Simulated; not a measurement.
# SrB6, pressure series

Start from SrB6 (space group Pm-3m, No. 221; a = 4.173 Å).

Cell and atoms are relaxed at each pressure.

The values are results of PBEsol (PAW, no spin-orbit coupling), not measurements.

```tsv
P (GPa)	V (Å³/atom)
-2.00	10.519
-1.00	10.448
0.29	10.358
0.69	10.331
1.50	10.277
2.98	10.182
4.98	10.060
7.50	9.916
10.00	9.781
```

Fit a third-order Birch–Murnaghan equation of state.

Least squares on P(V) = (3B₀/2)[(V₀/V)^(7/3) − (V₀/V)^(5/3)]·[1 + (3/4)(B₀′ − 4)((V₀/V)^(2/3) − 1)] gives V₀ = 10.38 Å³/atom, B₀ = 151 GPa and B₀′ = 3.7.

A case with no gap was solved on a k-mesh chosen for an insulator, which is coarse for it. Load acts through the strain it causes; cell and atoms are relaxed under it. No phonon test of stability was made. No other phases were tried under pressure. The final runs are not spin-polarised.
